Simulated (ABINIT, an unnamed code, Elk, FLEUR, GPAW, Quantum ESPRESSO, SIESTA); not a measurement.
LiFe (Cmcm, 4 atoms in the cell) computed with different codes at matched settings

Self-consistent single point.

```
CELL_PARAMETERS angstrom
      1.18808    -4.52744     0.00000
      1.18808     4.52744     0.00000
      0.00000     0.00000     4.56014
ATOMIC_POSITIONS crystal
  Li 0.00000 0.00000 0.00000
  Li 0.00000 0.00000 0.50000
  Fe 0.25664 0.74336 0.25000
  Fe 0.74336 0.25664 0.75000
```
Moments meant for the start (each program seeds them in its own way; μB, in the order of the atoms Li Li Fe Fe): 0.0 0.0 4.0 4.0.

All programs got the same cell, k-point mesh and kind of occupations, and the same starting moments (in the unnamed code's words: kpoints.mp_grid.grid = 8 8 4; magnetization.spin_polarized = true; scf.occupations.method = gaussian; scf.occupations.width = 0.0073 Ry); potentials, basis and cutoffs are each program's usual ones.

```
code                                                                                                                                      model  pressure (GPa)  largest force (eV/Å)  size of the net moment (μB/atom)  k-points         cutoff
----------------  -----------------------------------------------------------------------------------------------------------------------------  --------------  --------------------  --------------------------------  --------  -------------
GPAW                                                                                      PBEsol, GPAW PAW datasets PBEsol (made by gpaw-setup)           -3.92                 0.122                              0.98        63         850 eV
unnamed                                                                                                         PBEsol, PAW files made with PBE           -4.72                 0.129                              0.99        63        30.9 Ry
SIESTA            GGA PBEsol, numerical atomic orbitals DZP, PseudoDojo PBEsol standard norm-conserving potentials (rewritten from UPF to PSML)           -5.24                 0.185                              1.05       150    grid 300 Ry
Quantum ESPRESSO                                                                           PBEsol, GBRV 1.5 ultrasoft (PBESOL) pseudopotentials           -3.98                 0.129                              1.02        63          50 Ry
Elk                                           PBEsol, all-electron FP-LAPW, Elk's shipped species files, APW+lo basis with extra local orbitals               –                     –                              0.98        63     rgkmax 7.5
FLEUR                                                                           PBEsol, all-electron FLAPW (FLEUR), scalar-relativistic valence               –                     –                              0.99        63  Kmax 4 1/bohr
ABINIT                                                                                       PBEsol, PAW (JTH v2.0 PBE PAW, files made for PBE)           -4.87                 0.129                              0.99        63          60 Ry
```

A dash marks a value that a program does not give, or that is left out as unsure.

The spread over the programs that give each value: pressure within 1.32 GPa; largest force within 0.063 eV/Å; size of the net moment within 0.07 μB/atom.

The starting cell comes from a database of computed structures (which also holds hypothetical and non-ambient phases and stackings), without a prior relaxation at this level. On the unnamed code's run: The magnetic order is the one reached from the typed start; others were not searched systematically. In the base run, with a pressure of about -5 GPa the cell is away from its equilibrium volume at this level. Without a gap this mesh is coarse (it stands for a supercell whose shortest vector is 18 Å).

Q: Why do the programs differ, and what cannot be compared?

A: Differences of this kind can come from the potentials, where these differ, and from what each basis and cutoff leave unconverged. The valence holds different numbers of electrons (GPAW 18, the unnamed code 38, SIESTA 38, Quantum ESPRESSO 38, FLEUR 34, ABINIT 38). The zero of total energies and Fermi levels follows the potentials and each program's conventions, so they are not compared here. SIESTA uses small atom-centred bases, whose incompleteness enters pressures, forces and empty levels differently from a plane-wave cutoff. Elk and FLEUR treat all electrons, but the usual bases taken here (sphere radii, linearisation, local orbitals, empty states) were not tested for convergence, so the values are no reference for the others. The unnamed code's pressure is given at a fixed set of plane waves, as the other plane-wave codes print theirs; with its correction for the finite basis it is -4.65 GPa. The unnamed code's smearing width was typed in Ry to four decimals, so it matches the others to a few per cent. Site moments depend on each program's spheres or projections; the total moment of the cell does not. The programs reduce the same mesh by symmetry to different extents, which changes the work and not the result.

Keys are those of the unnamed code.
